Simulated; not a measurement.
Base system: Be2C (space group Fm-3m, No. 225).

```
CELL_PARAMETERS angstrom
      0.00000     2.16420     2.16420
      2.16420     0.00000     2.16420
      2.16420     2.16420     0.00000
ATOMIC_POSITIONS crystal
  Be 0.75000 0.75000 0.75000
  Be 0.25000 0.25000 0.25000
  C  0.00000 0.00000 0.00000
```

Cartesian axes are those of the cell as printed.

Method: PBE/PAW, without spin-orbit coupling.

The change: uniaxial strain ε_yy = −2.43 %, all other strain components held at zero, atoms relaxed at fixed cell.

Q: Predict the stress tensor and what it implies for the stiffness.

A: Stress of the strained cell less that of the base (GPa, compression positive):
```
   0.55    0.00    0.00
   0.00   14.57    0.00
   0.00    0.00    0.55
```

Then −Δσ_ii/ε with ε = -0.0243 gives secant stiffness values (nonlinear terms included at this strain): C22 ≈ 600 GPa, C12 ≈ 23 GPa and C23 ≈ 23 GPa.

As a check, the harmonic strain energy −½ V₀ Δσ:ε is 7.5 meV/atom; the computed energy rise is 7.4 meV/atom.

Whether these cells are dynamically stable was not tested.
